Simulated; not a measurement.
Start from BaH₂ (space group P-3m1, No. 164; a = 4.089 Å, c = 3.502 Å). Axes: x lies along a and z along c of the hexagonal cell.

Structures relaxed with r2SCAN+rVV10 (plane waves to 500 eV, PAW, no spin-orbit coupling).

Base:

Simulated powder pattern, Cu Kα, λ = 1.54184 Å (kinematic, ideal powder, no thermal factors, no anomalous dispersion; the 10 strongest lines at most, above 2 %, up to 2θ = 90°):

| 2θ (°) | I/Imax (%) | hkl |
|---|---|---|
| 25.15 | 100 | (100) |
| 25.44 | 32 | (001) |
| 36.07 | 82 | (011) |
| 44.31 | 23 | (110) |
| 51.62 | 14 | (200) |
| 51.78 | 28 | (111) |
| 58.41 | 20 | (201) |
| 58.84 | 19 | (102) |
| 70.34 | 11 | (210) |
| 76.14 | 18 | (121) |

The change: biaxial strain +0.61 %, plane normal [001] (Cartesian); in-plane vectors clamped, the third vector and the atoms free.

After the change:

Simulated powder pattern, Cu Kα, λ = 1.54184 Å (kinematic, ideal powder, no thermal factors, no anomalous dispersion; the 14 strongest lines at most, above 2 %, up to 2θ = 90°):

```json
[
 {"2θ (°)": "24.99", "I/Imax (%)": "100", "hkl": "(100)"},
 {"2θ (°)": "25.29", "I/Imax (%)": "32", "hkl": "(001)"},
 {"2θ (°)": "35.86", "I/Imax (%)": "82", "hkl": "(011)"},
 {"2θ (°)": "44.02", "I/Imax (%)": "23", "hkl": "(110)"},
 {"2θ (°)": "51.29", "I/Imax (%)": "14", "hkl": "(200)"},
 {"2θ (°)": "51.45", "I/Imax (%)": "28", "hkl": "(111)"},
 {"2θ (°)": "58.03", "I/Imax (%)": "20", "hkl": "(201)"},
 {"2θ (°)": "58.48", "I/Imax (%)": "19", "hkl": "(102)"},
 {"2θ (°)": "69.85", "I/Imax (%)": "11", "hkl": "(210)"},
 {"2θ (°)": "70.39", "I/Imax (%)": "11", "hkl": "(112)"},
 {"2θ (°)": "75.61", "I/Imax (%)": "18", "hkl": "(121)"},
 {"2θ (°)": "76.00", "I/Imax (%)": "9.0", "hkl": "(022)"},
 {"2θ (°)": "86.49", "I/Imax (%)": "6.6", "hkl": "(031)"},
 {"2θ (°)": "87.51", "I/Imax (%)": "6.4", "hkl": "(013)"}
]
```

The indices refer to the base's conventional cell; one index is shown for lines that coincide.

No symmetry-breaking start was tried, so stability is untested. BaH2 in this structure type is a model phase that may not exist.

The program is a code for electronic structure.
